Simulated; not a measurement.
## A computed series for BAs: response to strain

Base system: BAs in the zinc blende structure (space group F-43m, No. 216; a = 4.809 Å). Axes: x, y, z lie along the cube axes.

Strains are applied to the cell and any free atomic positions relax; under biaxial strain the out-of-plane vector relaxes too.

Computed with DFT with PBE, PAW potentials and a 420 eV plane-wave cutoff, no SOC.

```tsv
biaxial strain, plane normal [001], relaxed out of plane (%)	out-of-plane strain (%)
-3	1.43
-2.5	1.19
-2	0.95
-1.5	?
-1	0.48
-0.5	0.24
0	0.00
```

Fit ε⊥ = −νε + γε² (strains in %) to the rows shown and predict the withheld row.

Least squares on the printed values gives ν = 0.48 (the biaxial Poisson response) and γ = 0.000 (largest residual 0.00 %); this predicts 0.72 %, and the run gives 0.71 %, in agreement.

No phonon test of stability was made.
